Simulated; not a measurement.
The parent structure is Ba in the bcc (W type) structure (space group Im-3m, No. 229; a = 5.0241 Å; relaxed with 0.1 eV smearing). Axes: x, y, z lie along the cube axes.

Calculations: Kohn–Sham DFT with the PBE functional, run with PAW and 420 eV plane waves, no SOC.

Before the change:

The shortest interatomic distance is 435.1 pm and the band gap is zero.

Modification: the cell is stretched by 1.00 % along z with no lateral relaxation; the atoms relax in the strained cell.

### Question
Predict the new shortest interatomic distance.

### Answer
The shortest interatomic distance increases by 1.5 pm (435.1 pm → 436.6 pm).

### Question
How does this affect the stress?

### Answer
The stress (xx, yy, zz, yz, xz, xy; compression positive) is (-0.1, -0.1, -0.1, 0.0, 0.0, 0.0) GPa.

### Question
Estimate the effect on the band gap.

### Answer
The band gap remains zero.

No phonon test of stability was made.
